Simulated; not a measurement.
NaCl, response to strain

Consider NaCl in the rock salt structure (space group Fm-3m, No. 225; a = 5.608 Å). Axes: x, y, z lie along the cube axes.

Strains are applied to the cell and any free atomic positions relax; under biaxial strain the out-of-plane vector relaxes too; under stress the whole cell relaxes.

All numbers come from DFT with r2SCAN, PAW potentials and a 500 eV plane-wave cutoff, without spin-orbit coupling.

Notes on the quantities. energy relative to the base: free energy F; pressure: mean of the normal stresses, compression positive.

| case | band gap | energy relative to the base | pressure | volume per atom |
|---|---|---|---|---|
| base | 5.97 eV | 0 meV/atom | 0.00 GPa | 22.04 Å³ |
| biaxial strain −4.78 %, plane normal [001], relaxed out of plane | 6.30 eV | +26 meV/atom | 2.98 GPa | 20.39 Å³ |
| biaxial strain −2.54 %, plane normal [001], relaxed out of plane | 6.14 eV | +6.6 meV/atom | 1.35 GPa | 21.16 Å³ |
| biaxial strain +0.52 %, plane normal [001], relaxed out of plane | 5.93 eV | +0.2 meV/atom | -0.22 GPa | 22.23 Å³ |
| biaxial strain +3.98 %, plane normal [001], relaxed out of plane | 5.70 eV | +12 meV/atom | -1.32 GPa | 23.49 Å³ |
| biaxial strain −1.69 %, plane normal [111], relaxed out of plane | 6.01 eV | +2.0 meV/atom | 0.59 GPa | 21.59 Å³ |
| isotropic strain +1.82 % | 5.75 eV | +5.3 meV/atom | -1.31 GPa | 23.27 Å³ |
| uniaxial stress, 2 GPa compression along z | ? | ? | – | ? |
| tensor shear ε_xy = −2.47 % | 5.86 eV | +2.3 meV/atom | 0.01 GPa | 22.03 Å³ |
| uniaxial stress, 0.5 GPa compression along z | 5.99 eV | +0.3 meV/atom | – | 21.92 Å³ |

Task: Some entries are withheld; estimate them.

Result: 
- uniaxial stress, 2 GPa compression along z, band gap: 6.04 eV
- uniaxial stress, 2 GPa compression along z, energy relative to the base: +3.9 meV/atom
- uniaxial stress, 2 GPa compression along z, volume per atom: 21.61 Å³

Beyond what the load breaks, stability against distortions was not tested.
